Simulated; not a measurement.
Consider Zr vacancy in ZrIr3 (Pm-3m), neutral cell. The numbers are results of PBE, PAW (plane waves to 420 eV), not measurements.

Cell of 32 host sites held at the relaxed PBE lattice; a 2×2×2 k-point mesh shifted by half a step; Fermi-Dirac width 0.10 eV, spin-restricted; finite-size errors left in. Energies are static. Spin-orbit coupling is left out. Forms of the defect that were not tried may lie lower. The order of the sites in energy changes with the mesh.

Barriers: single points on a 4×4×4 k-point mesh shifted by half a step at the bands' geometries (they differ from the bands' own by up to 0.32 eV, and are uncertain by about as much).

Relaxed starting cell (atoms counted from 1):

```
Ir24Zr7
1.0
    7.95529     0.00000     0.00000
    0.00000     7.95529     0.00000
    0.00000     0.00000     7.95529
Zr Ir
7 24
Direct
  0.99939   0.99990   0.50192
  0.99939   0.49990   0.00193
  0.99938   0.49990   0.50192
  0.49939   0.99990   0.00194
  0.49938   0.99990   0.50192
  0.49937   0.49991   0.00192
  0.49939   0.49990   0.50195
  0.24028   0.24081   0.00191
  0.25006   0.25060   0.50191
  0.24030   0.75899   0.00193
  0.25007   0.74920   0.50193
  0.75845   0.24083   0.00193
  0.74869   0.25059   0.50192
  0.75846   0.75898   0.00195
  0.74870   0.74922   0.50194
  0.99938   0.24082   0.24285
  0.99938   0.24080   0.76102
  0.99938   0.75899   0.24283
  0.99937   0.75897   0.76100
  0.49938   0.25061   0.25263
  0.49938   0.25058   0.75124
  0.49936   0.74921   0.25262
  0.49938   0.74922   0.75123
  0.24031   0.99990   0.24286
  0.24029   0.99990   0.76103
  0.25008   0.49990   0.25265
  0.25006   0.49991   0.75125
  0.75847   0.99990   0.24285
  0.75846   0.99990   0.76100
  0.74868   0.49990   0.25258
  0.74869   0.49991   0.75124
```

End state 1 differs by these moves (Å; atoms that move under 0.08 Å are left out):

```
atom  element     Δx     Δy    Δz
----  -------  -----  -----  ----
2          Zr  -0.08   0.06  0.00
4          Zr   0.06  -0.08  0.00
14         Ir   1.89   1.89  0.00
```

### Question
What forward and backward barriers to end state 1 does PBE, PAW give?

### Answer
forward 2.21 eV, backward 2.16 eV; at the saddle point atom 14 has neighbours 4 Ir at 2.52, 2 Ir at 3.11; 2 Zr at 3.03 Å. The program found a first-order saddle point.
